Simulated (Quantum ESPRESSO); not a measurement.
Input and output of a self-consistent single point for HfZn (P1, 2 atoms in the cell) (Quantum ESPRESSO).

Level of theory: PBEsol, GBRV 1.5 ultrasoft (PBESOL) pseudopotentials (plane waves; Quantum ESPRESSO 7.5).

```
HfZn
1.0
    3.27510     0.00000     0.00000
    0.00000     3.27510     0.00000
    0.00000     0.00000     3.27510
Hf Zn
1 1
Direct
  0.52208   0.49343   0.52557
  0.97792   0.00657   0.97443
```

Reference input (self-consistent single point, DFT, PBEsol, plane waves, GBRV 1.5 ultrasoft (PBESOL) pseudopotentials): ecutwfc = 50 Ry; ecutrho = 400 Ry; occupations = smearing; smearing = fermi-dirac; degauss = 0.0073499 Ry; potentials = {Hf: hf_pbesol_v1.uspp.F.UPF, Zn: zn_pbesol_v1.uspp.F.UPF}; K_POINTS = automatic 8 8 8 1 1 1; conv_thr = 1e-10 Ry. This run's input differs from it in these lines:

```diff
@@ -16,3 +16,3 @@
     smearing = 'fermi-dirac',
-    degauss = 0.0073499,
+    degauss = 0.058799,
 /
```

The program printed (abridged):

```
     Self-consistent Calculation

     iteration #  1     ecut=    50.00 Ry     beta= 0.70

     negative rho (up, down):  1.004E-01 0.000E+00

     total energy              =    -555.27319473 Ry
     estimated scf accuracy    <      85.41817992 Ry

     iteration #  2     ecut=    50.00 Ry     beta= 0.70

     negative rho (up, down):  8.620E-02 0.000E+00

     total energy              =    -616.74800610 Ry
     estimated scf accuracy    <     132.30451454 Ry

     iteration #  3     ecut=    50.00 Ry     beta= 0.70

     negative rho (up, down):  1.033E-01 0.000E+00

     total energy              =    -622.32451267 Ry
     estimated scf accuracy    <      21.71037453 Ry

   [... 16 blocks of this kind left out ...]

     iteration # 20     ecut=    50.00 Ry     beta= 0.70

     negative rho (up, down):  1.131E-01 0.000E+00

     total energy              =    -619.89984832 Ry
     estimated scf accuracy    <          1.3E-09 Ry

     iteration # 21     ecut=    50.00 Ry     beta= 0.70

     negative rho (up, down):  1.131E-01 0.000E+00
     End of self-consistent calculation

     Number of k-points >= 100: set verbosity='high' to print the bands.

     the Fermi energy is    15.1505 ev

!    total energy              =    -619.89984832 Ry
     estimated scf accuracy    <          3.0E-11 Ry
     smearing contrib. (-TS)   =      -0.20420829 Ry
     internal energy E=F+TS    =    -619.69564003 Ry

     convergence has been achieved in  21 iterations

     negative rho (up, down):  1.131E-01 0.000E+00

     Forces acting on atoms (cartesian axes, Ry/au):

     atom    1 type  1   force =    -0.03220453    0.01003275   -0.03669000
     atom    2 type  2   force =     0.03220453   -0.01003275    0.03669000

     Total force =     0.070483     Total SCF correction =     0.000001

     negative rho (up, down):  1.131E-01 0.000E+00
          total   stress  (Ry/bohr**3)                   (kbar)     P=       56.63
   0.00037018  -0.00003452   0.00012429           54.45       -5.08       18.28
  -0.00003452   0.00043825  -0.00003915           -5.08       64.47       -5.76
   0.00012429  -0.00003915   0.00034646           18.28       -5.76       50.97

   JOB DONE.
```

The run converged in 21 iterations. Against the reference run the free energy falls by 671 meV/atom, the pressure goes from -0.47 to 5.66 GPa and the largest force goes from 1.130 to 1.281 eV/Å.

The starting cell comes from a database of computed structures (which also holds hypothetical and non-ambient phases and stackings), without a prior relaxation at this level. Its atoms were displaced at random from the sites of space group no. 221. The pressure of about 6 GPa comes from the broad Fermi-Dirac smearing, not from a compressed cell: at the reference smearing the same cell is at -0.47 GPa. Forces in this geometry exceed 1 eV/Å.

Cost on one core of a shared machine: roughly 3 min.
